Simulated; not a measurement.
# Ag vacancy + N interstitial (fcc Ag host)

All values below come from PBE, PAW (plane waves to 420 eV). Set-up: 32-site cell; 6×6×6 shifted k-points; start: the Ag site; off centre in the vacancy; energies good to tenths of an eV; the relaxation kept the symmetry of the starting site; relaxed from one start, so a lower configuration may exist.

Neighbours after relaxation, in Å: of the emptied site: N 1.93; of the N atom: Ag 2.18, Ag 2.18, Ag 2.18, Ag 2.18, Ag 2.27.

Formation energies E_f are those of the neutral cell. Chemical conditions: host crystal and elements as references (Δμ(Ag) = 0.00 eV, Δμ(N) = 0.00 eV; N taken from its element, since no compound that bounds it was computed at this level; only phases computed here count, gases as isolated molecules at 0 K). Reference phases: Ag: fcc Ag, N: N2 molecule in a box.

The name describes the start; the neighbours show where the atoms ended.

```tsv
charge	moment (μB)	point group	largest move off a lattice site (Å)	E_f, host crystal and elements as references (eV)
0	not spin-polarised	C4v	0.11	3.95
```

Point groups are those of the whole cell at tolerances of 0.03 and 0.1 Å ("near" where only the looser one holds); none is given for unsettled states.
